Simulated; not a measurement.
The reference is Ce in the fcc (Cu type) structure (space group Fm-3m, No. 225; relaxed with 0.1 eV smearing).

```yaml
crystal:
  lattice:
    - [0.00000, 2.29488, 2.29488]
    - [2.29488, 0.00000, 2.29488]
    - [2.29488, 2.29488, 0.00000]
  atoms:
    - { symbol: Ce, position: [0.00000, 0.00000, 0.00000] }
```

Cartesian axes are those of the cell as printed.

Method: PBEsol (plane waves to 420 eV, PAW, scalar-relativistic without spin-orbit coupling), earlier PAW set.

For the base:

```
Item               Result
---------------  --------
Volume per atom  24.17 Å³
```

Modification: compressive biaxial strain of 0.62 % in the plane normal to [001], as in epitaxy on a mismatched substrate; the out-of-plane cell vector and the atoms relax.

**Question.** What does the calculation give for the volume per atom after the change?

**Answer.** The volume per atom drops by 0.13 Å³, from 24.17 Å³ to 24.04 Å³.

**Question.** What happens to the in-plane stress?

**Answer.** The mean in-plane stress (compression positive) amounts to +0.4 GPa.

Open 4f shells without U are poorly described, and the f state was not checked. Stability against distortions was not tested. Seeded moments were not kept for the base. All final runs are without spin polarisation.

The program is a code for electronic structure.
